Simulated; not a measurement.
Consider GeS in the GeS type structure (space group Pnma, No. 62; a = 10.661 Å, b = 3.681 Å, c = 4.356 Å; layered, stacked along the Cartesian x axis).

The values are results of an electronic-structure code, PBE-D3(BJ), PAW, cutoff 420 eV, spin-orbit coupling left out, not measurements.

Base values:

- Band gap: 1.24 eV

Perturbation: a free-standing slab of 4 layers (16 atoms, 4 a layer) is cut normal to the stacking axis, with 15 Å of vacuum and the in-plane cell relaxed.

### Question
How does this affect the valence-band top at Γ?

### Answer
The valence-band top at Γ (three highest levels, from the VBM) comes out as 0.00, -0.11, -0.34 eV.

### Question
Estimate the effect on the band gap.

### Answer
The band gap rises by 0.15 eV, from 1.24 eV to 1.39 eV.

Whether these cells are dynamically stable was not tested. The D3 term's C6 switches between coordination references near this geometry, which can add small steps to energies.
